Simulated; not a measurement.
Formation energy of the bound charge states of N_O in monoclinic ZrO2 (start: the O(1,3-fold) site; 96-site cell, 2×2×2 shifted sampling) against the Fermi level, Zr-rich (Δμ(O) = -5.13 eV, Δμ(N) = -3.46 eV, bounded by rock-salt ZrN; only phases computed here count, gases as isolated molecules at 0 K). Calculation: PBE, PAW (plane waves to 420 eV).

Set-up: 96-site cell; 2×2×2 shifted k-points; charged states image-corrected; finite-size errors of tenths of an eV; flagged in the runs: a host whose relaxation on this sampling wasn't shown to rest.

```json
[
 {"E_F − E_VBM (eV)": "0.00", "q = +1": "3.28", "q = 0": "3.79", "q = −1": "4.70"},
 {"E_F − E_VBM (eV)": "0.42", "q = +1": "3.70", "q = 0": "3.79", "q = −1": "4.28"},
 {"E_F − E_VBM (eV)": "0.85", "q = +1": "4.13", "q = 0": "3.79", "q = −1": "3.85"},
 {"E_F − E_VBM (eV)": "1.27", "q = +1": "4.55", "q = 0": "3.79", "q = −1": "3.43"},
 {"E_F − E_VBM (eV)": "1.70", "q = +1": "4.98", "q = 0": "3.79", "q = −1": "3.00"},
 {"E_F − E_VBM (eV)": "2.12", "q = +1": "5.40", "q = 0": "3.79", "q = −1": "2.58"},
 {"E_F − E_VBM (eV)": "2.55", "q = +1": "5.83", "q = 0": "3.79", "q = −1": "2.15"},
 {"E_F − E_VBM (eV)": "2.98", "q = +1": "6.25", "q = 0": "3.79", "q = −1": "1.73"},
 {"E_F − E_VBM (eV)": "3.40", "q = +1": "6.68", "q = 0": "3.79", "q = −1": "1.30"}
]
```

Crossings of the lowest lines: (+1/0) at 0.51 eV; (0/−1) at 0.91 eV.
